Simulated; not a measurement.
# What V → Nb does to V3Si

The reference is V3Si in the A15 (Cr3Si type) structure (space group Pm-3n, No. 223; a = 4.650 Å).

Perturbation: every V is replaced by Nb, then cell and atoms are relaxed.

Calculations: PBEsol (plane waves to 420 eV, PAW, scalar-relativistic without spin-orbit coupling). Γ-centred 9×9×9 mesh, Fermi–Dirac width 0.05 eV, for the changed cell.

| quantity | base | changed | shift |
|---|---|---|---|
| volume per atom | 12.56 Å³ | 16.20 Å³ | +3.64 Å³ |
| density | 5.98 g/cm³ | 7.86 g/cm³ | +1.88 g/cm³ |
| lattice parameter a | 4.650 Å | 5.061 Å | +0.411 Å |
| space group | Pm-3n (No. 223) | Pm-3n (No. 223) | – |
| shortest interatomic distance | 2.325 Å | 2.530 Å | +0.2057 Å |
| band gap | zero | zero | – |

Final structure:

```xyz
8
Lattice="5.0609 0.0000 0.0000 0.0000 5.0609 0.0000 0.0000 0.0000 5.0609" Properties=species:S:1:pos:R:3 pbc="T T T"
Nb     1.2652     0.0000     2.5304
Nb     3.7957     0.0000     2.5304
Nb     0.0000     2.5304     1.2652
Nb     0.0000     2.5304     3.7957
Nb     2.5304     1.2652     0.0000
Nb     2.5304     3.7957     0.0000
Si     0.0000     0.0000     0.0000
Si     2.5304     2.5304     2.5304
```

Cost of the whole job for the changed cell (relaxation, final SCF and bands): very roughly 120 core-seconds.

Stability against distortions was not tested. For Nb3Si in this form, whether it has been made was not checked. Starting moments died away, wholly or in part, for the base; another magnetic solution may exist. All final runs are without spin polarisation. For Nb3Si no starting moments were tried.

The program is an electronic-structure code.
